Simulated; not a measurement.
S on the 1x1 (110) surface of bcc Ta, one in a 2x1 cell, energies for each (15.6 Å²). Energies are against ⅛ S8(g), without zero-point or thermal terms; each row is named by its start.

These are PBE (plane waves to 420 eV, PAW) values and carry that method's errors.

Set-up: 9 atoms, 6.8 Å thick at the start under the adsorbate (thin: gaps and levels are the slab's own); mesh 5x10x1; 0.1 eV smearing; dipole correction on; 4 atoms held, the rest relaxed; each run with such symmetry as its start has, which holds S over the top and bridge sites even if it would otherwise slide off; spin where the adsorbate may keep a moment, no spin-orbit, no U, no dispersion correction.

A negative adsorption energy means that the adsorbate is more stable on the surface than in its reference. Heights count from the host atoms within 0.3 Å of the top one. "Bonded to" counts neighbours by a loose distance limit: on the 2.9 Å bridge only the two Ta atoms that S bridges are close, and the other two are much farther away.

```tsv
starting site	E_ads (eV)	height (Å)	nearest host atom (Å)	bonded to	Δ work function (eV)	lateral drift (Å)	moment (μB)
top Ta	-1.11	2.38	Ta 2.29	Ta	0.70	0.0	0.0
hollow Ta-Ta-Ta	-2.83	1.67	Ta 2.43	4 Ta	0.11	0.6	–
bridge Ta-Ta (span 2.9 Å)	-1.90	1.90	Ta 2.38	4 Ta	0.37	0.0	–
bridge Ta-Ta (span 3.3 Å)	-2.83	1.67	Ta 2.43	4 Ta	0.11	0.0	–
```
